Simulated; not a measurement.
Ce: response to strain

The parent structure is Ce in the fcc (Cu type) structure (space group Fm-3m, No. 225; a = 4.582 Å). Axes: x, y, z lie along the cube axes.

Strains are applied to the cell and any free atomic positions relax; under biaxial strain the out-of-plane vector relaxes too.

Computed with PBEsol, no spin-orbit coupling.

Candidates:
(a) biaxial strain +2.05 %, plane normal [001], relaxed out of plane
(b) tensor shear ε_yz = +3.89 %
(c) uniaxial strain ε_yy = +1.17 %

Notes on the quantities. energy relative to the base: free energy F.

**Question.** Order them by energy relative to the base, lowest first.

**Answer.** (c) uniaxial strain ε_yy = +1.17 % (+0.6 meV/atom), (a) biaxial strain +2.05 %, plane normal [001], relaxed out of plane (+4.1 meV/atom), (b) tensor shear ε_yz = +3.89 % (+27 meV/atom)

Open 4f shells without U are poorly described, and the f state was not checked. Without a gap, meshes like the base's 17×17×17 leave anisotropic stresses uncertain by several tenths of a GPa, and small strain energies with them. Stability against distortions was not tested. Seeded moments were not kept for the base. The final runs are not spin-polarised.
